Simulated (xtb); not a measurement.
xtb 6.7.1, GFN2-xTB: trans-1,3,3,3-tetrafluoropropene triplet (F/C=C/C(F)(F)F), charge 0, multiplicity 3, 9 atoms. The geometry is a generated start, not checked to be a minimum at this level.

```json
{
  "run_flags": "--grad",
  "method": "GFN2-xTB",
  "--acc": "1 (default)",
  "--etemp (K)": "300 (default)",
  "basis_functions": "30",
  "valence_electrons": "42"
}
```

```xyz
9

F      2.5794    -0.0212     0.0498
C      1.3203     0.3363    -0.1562
C      0.3137    -0.4251     0.2362
C     -1.1121    -0.0432     0.0033
F     -1.7533    -0.9508    -0.7491
F     -1.7971     0.0454     1.1531
F     -1.2455     1.1351    -0.6177
H      1.2321     1.2876    -0.6654
H      0.4624    -1.3642     0.7460
```

Charge 0 and multiplicity 3 are set for this test and not shown to be the ground state. GFN-xTB has no spin term: --uhf 2 sets the occupations alone.

One run each on 1 thread. Values of broydamp tried: 0.02, 0.05, 0.1, 0.2, 0.4 (default), 0.6, 0.8, 1.

**Question.** How does the count of SCC iterations change with broydamp, and where is it least?

**Answer.** Fewest SCC iterations, within one of each other: 0.4 (default) with 10, 0.6 with 10, 0.8 with 10, 1 with 10. The count rises to 16 at 0.02. All converge to one solution.

```
broydamp       SCC iterations            end
-------------  --------------  -------------
0.02                       16  same solution
0.05                       15  same solution
0.1                        13  same solution
0.2                        12  same solution
0.4 (default)              10  same solution
0.6                        10  same solution
0.8                        10  same solution
1                          10  same solution
```
